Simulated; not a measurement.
Consider this model of liquid or glassy (it is in mid-quench) Si$_{24}$O$_{49}$Ba. The frame is taken from the quench, at a set temperature of 2537 K (mean kinetic temperature of the ramp that ends there 2744 K), run with the CHGNet potential and a short-range wall. O atoms were pushed apart under 1.9 Å during the dynamics, to hinder bonds among them. The volume is set by the preparation, not predicted. It is a model cell: composition and starting density were chosen by hand, and all elements were melted together. The stretch lasted under a few ps.

```
BaO49Si24
1.0
   10.41185     0.00000     0.00000
    0.00000    10.41185     0.00000
    0.00000     0.00000    10.41185
Si O Ba
24 49 1
Direct
  0.61956   0.49126   0.25325
  0.06658   0.56182   0.73662
  0.89759   0.43160   0.29158
  0.50056   0.98722   0.02984
  0.08318   0.11764   0.07249
  0.26839   0.84349   0.07778
  0.90572   0.07073   0.30404
  0.35819   0.13908   0.20079
  0.81035   0.08976   0.57138
  0.13112   0.44671   0.46681
  0.00159   0.83771   0.19398
  0.48470   0.23930   0.93307
  0.99885   0.03084   0.80621
  0.62402   0.31650   0.47159
  0.83847   0.77448   0.75180
  0.72999   0.82141   0.50795
  0.29449   0.70996   0.60032
  0.52572   0.61357   0.48501
  0.01568   0.40975   0.01357
  0.76040   0.35117   0.09497
  0.20710   0.64873   0.29136
  0.32683   0.20411   0.47570
  0.73668   0.88672   0.20449
  0.23456   0.96779   0.63979
  0.35786   0.86499   0.64333
  0.61412   0.73632   0.52195
  0.00179   0.42786   0.40793
  0.49514   0.57512   0.32849
  0.60588   0.33242   0.31407
  0.06430   0.50139   0.89887
  0.41142   0.59534   0.58883
  0.97511   0.10064   0.16321
  0.44877   0.32786   0.81419
  0.94723   0.46599   0.13531
  0.83991   0.30208   0.23947
  0.70712   0.97669   0.53861
  0.91985   0.11404   0.45364
  0.10673   0.28258   0.05428
  0.10867   0.85733   0.06557
  0.74453   0.23583   0.55298
  0.87308   0.33349   0.96842
  0.45325   0.02996   0.18093
  0.04622   0.09823   0.93412
  0.74485   0.82662   0.35621
  0.76304   0.02759   0.26726
  0.32165   0.71037   0.16582
  0.30065   0.21354   0.31565
  0.20500   0.47753   0.31068
  0.36223   0.20515   0.04820
  0.47478   0.24878   0.51685
  0.83949   0.76034   0.58514
  0.63193   0.27554   0.01863
  0.40402   0.88371   0.99880
  0.21950   0.06447   0.13836
  0.22518   0.65405   0.72655
  0.64079   0.91800   0.08577
  0.85450   0.81311   0.13294
  0.20505   0.29394   0.51447
  0.06591   0.70809   0.27268
  0.90333   0.09722   0.71050
  0.22338   0.64691   0.44189
  0.17354   0.83492   0.54487
  0.08024   0.48767   0.58930
  0.13335   0.98426   0.73998
  0.63250   0.48917   0.11062
  0.61268   0.46881   0.51826
  0.29456   0.09376   0.56821
  0.50821   0.07295   0.91101
  0.69585   0.74470   0.82639
  0.76336   0.51379   0.29806
  0.91299   0.89465   0.82720
  0.94650   0.65874   0.72766
  0.01736   0.93635   0.31729
  0.53939   0.52706   0.89135
```

Calculation: PBE, scalar-relativistic without spin-orbit coupling (plane waves to 420 eV, PAW). Sampling: the zone centre alone; Fermi-Dirac width 0.1 eV; no spin polarisation.

### Question
What static pressure (without the ions' kinetic part) does the frame have on this sampling and cutoff?

### Answer
0.12 GPa

### Question
Which atoms bear the largest forces, and how large is the r.m.s. force component?

### Answer
Si10 (13.77 eV/Å along [0.81, -0.30, -0.51]), O63 (13.51 eV/Å along [-0.20, 0.31, 0.93]), O27 (11.01 eV/Å along [-0.85, -0.15, -0.51]), Si24 (9.78 eV/Å along [0.35, -0.56, -0.75]), Si1 (9.55 eV/Å along [-0.36, -0.13, 0.93]), Si5 (8.65 eV/Å along [0.76, 0.65, 0.08]), O53 (8.43 eV/Å along [-0.77, -0.63, -0.09]), Si8 (7.73 eV/Å along [-0.55, 0.30, -0.78]). The r.m.s. component is 2.83 eV/Å.
